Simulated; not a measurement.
Cell and atoms of amorphous In₉Al₉Zn₉O₃₆:

```
CELL_PARAMETERS angstrom
      9.28871     0.00000     0.00000
      0.00000     9.28871     0.00000
      0.00000     0.00000     9.28871
ATOMIC_POSITIONS crystal
  In 0.86227 0.70272 0.27092
  In 0.98559 0.34151 0.33445
  In 0.10688 0.62752 0.61139
  In 0.21566 0.02619 0.53475
  In 0.63908 0.36543 0.13325
  In 0.42660 0.48611 0.78722
  In 0.89929 0.10226 0.04636
  In 0.97447 0.46184 0.94965
  In 0.28804 0.32348 0.11293
  Al 0.10146 0.81410 0.87181
  Al 0.55426 0.62320 0.29321
  Al 0.58199 0.11617 0.58350
  Al 0.38018 0.77141 0.06938
  Al 0.83165 0.94064 0.74211
  Al 0.84511 0.00744 0.40994
  Al 0.65541 0.77405 0.59853
  Al 0.50649 0.06946 0.02459
  Al 0.72230 0.26693 0.82473
  Zn 0.47483 0.02803 0.32149
  Zn 0.19911 0.16641 0.87586
  Zn 0.40955 0.87408 0.77179
  Zn 0.66278 0.65205 0.92127
  Zn 0.95821 0.23763 0.63994
  Zn 0.18419 0.60735 0.27078
  Zn 0.14031 0.95790 0.20119
  Zn 0.68479 0.44749 0.54566
  Zn 0.36951 0.36341 0.46400
  O  0.46324 0.18898 0.17095
  O  0.96314 0.94647 0.88063
  O  0.71289 0.80569 0.79323
  O  0.99676 0.54094 0.16727
  O  0.67556 0.14333 0.97223
  O  0.02232 0.64553 0.82084
  O  0.90465 0.92912 0.23487
  O  0.19296 0.81285 0.04053
  O  0.58201 0.30185 0.68886
  O  0.12457 0.13770 0.08996
  O  0.50343 0.90668 0.12222
  O  0.40794 0.16248 0.50128
  O  0.89777 0.41857 0.53352
  O  0.05196 0.69140 0.40804
  O  0.58622 0.59932 0.64903
  O  0.67104 0.08405 0.40977
  O  0.84462 0.87750 0.55929
  O  0.38034 0.65296 0.22061
  O  0.14310 0.16278 0.68352
  O  0.55820 0.44124 0.35820
  O  0.52761 0.92399 0.60822
  O  0.73974 0.45109 0.91081
  O  0.27917 0.93122 0.34852
  O  0.83647 0.27350 0.18508
  O  0.68052 0.61739 0.14419
  O  0.99263 0.12912 0.43664
  O  0.38358 0.05664 0.88263
  O  0.28760 0.49555 0.61006
  O  0.91840 0.25768 0.85934
  O  0.19990 0.83684 0.70273
  O  0.66789 0.72803 0.40469
  O  0.20998 0.38884 0.31574
  O  0.46538 0.41272 0.99758
  O  0.19028 0.38601 0.91997
  O  0.75809 0.11129 0.69411
  O  0.43798 0.70250 0.89975
```

Methods: PBE, scalar-relativistic without spin-orbit coupling; r2SCAN, scalar-relativistic without spin-orbit coupling; HSE06, scalar-relativistic without spin-orbit coupling. Geometry: relaxed with PBE at the zone centre alone. Neutral PBE cell, which sets pressure and energy: sampling: a 2×2×2 Γ-centred mesh; Fermi-Dirac width 0.02 eV; no spin polarisation. Exact exchange is cut at the faces of this 9 Å cell, which leaves hybrid gaps a finite-size error.

It comes from a melt-quench run on a machine-learned potential (CHGNet), relaxed afterwards by DFT. O atoms were pushed apart during the dynamics, to hinder bonds among them. The hot cell started wider than the set density and was brought back towards it in steps. It is the lowest in DFT energy of 2 quenches. It is a model cell: composition and starting density were chosen by hand, and all elements were melted together. No dispersion term was used. The quench was far faster than any real one, so the model tends to hold more defects than a real film. A cell of this size samples the disorder only roughly. The volume was free in the relaxation, at fixed shape.

Task: Give the pressure and the spacing of the highest filled and lowest empty levels.

Result: 
| Item | Value |
|---|---|
| Pressure on a 2×2×2 Γ-centred mesh | 0.11 GPa |
| Largest force and stress component on that mesh (the relaxation ran on the zone centre alone) | 0.07 eV/Å and 1.6 GPa |
| Level gap on a 2×2×2 Γ-centred mesh (PBE) | 0.88 eV |
| Level gap at the zone centre (PBE) | 0.92 eV |
| Level gap at the zone centre (r2SCAN) | 1.36 eV |
| Level gap at the zone centre (HSE06) | 2.47 eV |
| Distance between the nearest levels spread over more than a fifth of the atoms or a third of the atoms of their main element (six at least) (PBE, zone centre) | 1.22 eV |

Task: At PBE and the zone centre, how localised are the states just below and above the Fermi level (participation number: the atoms over which a state spreads)?

Result: The highest filled state is spread over 8.8 atoms' worth, largest on O46, with weights by element (charge in smoothed Voronoi cells) O 0.83, Zn 0.15, In 0.02. The lowest empty state is spread over 47.3 atoms' worth, largest on In3, with weights by element (charge in smoothed Voronoi cells) O 0.53, In 0.28, Zn 0.13.

At PBE the levels at the filled edge of the gap are localised (band-tail or defect states), and the nearest spread-out levels lie 1.2 eV apart at the zone centre.

Bonds are counted up to In-In 3.12 Å, In-Al 2.89 Å, In-Zn 2.90 Å, In-O 2.88 Å, Al-Al 2.66 Å, Al-Zn 2.67 Å, Al-O 2.20 Å, Zn-Zn 2.68 Å, Zn-O 2.42 Å, O-O 1.58 Å. Two cations that share two anions don't count as bonded, nor two that share one unless they lie closer than In-In 3.04 Å, In-Al 2.81 Å, In-Zn 2.82 Å, Al-Al 2.59 Å, Al-Zn 2.60 Å, Zn-Zn 2.61 Å.
